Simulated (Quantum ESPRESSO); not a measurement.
Convergence test for Ga2S3 (P3m1, 10 atoms in the cell)

Ga2S3 is taken in the trigonal space group P3m1 (No. 156), Pearson symbol hP10. Cell: a = 3.8766 Å, b = 3.8766 Å, c = 19.1183 Å, α = 90.00°, β = 90.00°, γ = 120.00°. Ga1 on 1a sees 3 S at 2.335 Å and 1 S at 2.489 Å (tetrahedral). Ga2 on 1a has 1 S at 2.233 Å and 3 S at 2.437 Å (tetrahedral). Ga3 on 1a has 1 S at 2.077 Å and 3 S at 2.508 Å (tetrahedral). Ga4 on 1b is coordinated by 4 S at 2.347–2.367 Å (tetrahedral). S1 on 1a is surrounded by 3 Ga at 2.367 Å and 1 Ga at 2.489 Å (tetrahedral). S2 on 1a sees 1 Ga at 2.233 Å. S3 on 1a is surrounded by 1 Ga at 2.077 Å. S4 on 1b sees 3 Ga at 2.335 Å (trigonal pyramidal). 2 further independent sites are not listed. (Neighbours: up to the widest gap in distance over summed covalent radii, below 1.35, at either atom; cation-cation and far metal-metal contacts left out.)

Method: LDA (PZ), GBRV 1.5 ultrasoft (LDA) pseudopotentials (plane waves; Quantum ESPRESSO 7.5).

The starting cell comes from a database of computed structures (which also holds hypothetical and non-ambient phases and stackings), without a prior relaxation at this level. In the base run, with a pressure of about -5 GPa the cell is away from its equilibrium volume at this level. The run gives no clean gap (levels at the Fermi energy touch, overlap or are partly filled at this smearing), which alone does not show that the compound is a metal.

Held fixed: occupations = smearing; smearing = gaussian; degauss = 0.0036749 Ry; potentials = {Ga: ga_lda_v1.4.uspp.F.UPF, S: s_lda_v1.4.uspp.F.UPF}; K_POINTS = automatic 5 5 1 0 0 0; conv_thr = 1e-10 Ry; mixing_beta = 0.7. Moved along with it: ecutrho.

ΔF is the free energy per atom less that of the last row (65 Ry).

| ecutwfc | ΔF (meV/atom) | pressure (GPa) | largest force (eV/Å) | plane waves | iterations |
|---|---|---|---|---|---|
| 20 Ry | 3677.6 | -128.16 | 0.376 | 2563 | 31 |
| 25 Ry | 462.7 | -26.77 | 0.333 | 3560 | 32 |
| 30 Ry | 46.5 | -6.75 | 0.347 | 4707 | 37 |
| 35 Ry | 23.1 | -4.48 | 0.347 | 5882 | 32 |
| 40 Ry | 18.3 | -4.78 | 0.347 | 7267 | 37 |
| 45 Ry | 9.0 | -4.77 | 0.347 | 8568 | 36 |
| 50 Ry | 3.9 | -4.58 | 0.347 | 10095 | 46 |
| 57 Ry | 2.4 | -4.50 | 0.347 | 12237 | 38 |
| 65 Ry | 0.00 | -4.60 | 0.347 | 14901 | 42 |

Energy within 10 meV/atom of the last row: from ecutwfc = 45 Ry on; the one before it is off by 18 meV/atom.

Largest force within 0.01 eV/Å of the last row: from ecutwfc = 30 Ry on; the one before it is off by 0.014 eV/Å. The value it settles on is 0.347 eV/Å at this level of theory and with the other settings as held.
